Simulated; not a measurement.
CsCl-type CsCl, relaxed (plane waves) with several semilocal functionals. Each gives its own volume and its own bulk modulus:

| level | V0 (Å³/atom) | bulk modulus B0 (GPa) | ln V0 | ln B0 |
|---|---|---|---|---|
| LDA | 31.275 | 24.82 | 3.4428 | 3.2116 |
| r²SCAN | 35.488 | 18.30 | 3.5692 | 2.9069 |
| PBE | 37.205 | 14.38 | 3.6164 | 2.6658 |

**Question.** Fit a straight line to ln B0 against ln V0. What does it predict for PBEsol, whose volume is 33.666 Å³/atom?

**Answer.** With x = ln V0 and y = ln B0: means 3.54280 and 2.92810; Σ(Δx Δy) = -0.04821, Σ(Δx²) = 0.01611, so the slope is -2.99. At x = 3.5165 the line gives y = 2.92810 + (-2.99) × (3.5165 − 3.54280) = 3.0067, or 20.22 GPa. The run with PBEsol gives 18.49 GPa, -8.6 % from the line. The rows used scatter about it by up to 5.9 %, while the largest value lies 73 % above the smallest. For comparison, PBE's own equation of state has B′ = 5.1, the slope −d ln B/d ln V at a fixed functional; the two needn't agree, since functionals also differ at one volume.

Measured: 18.2 GPa (measured, room temperature, no zero-point or thermal correction; as tabulated in Solovyeva et al. (2016), arXiv:1605.08080).

The program's density-functional and Hartree–Fock values are scalar-relativistic unless marked +SOC, with PAW data made under PBE.

The program is a first-principles code.
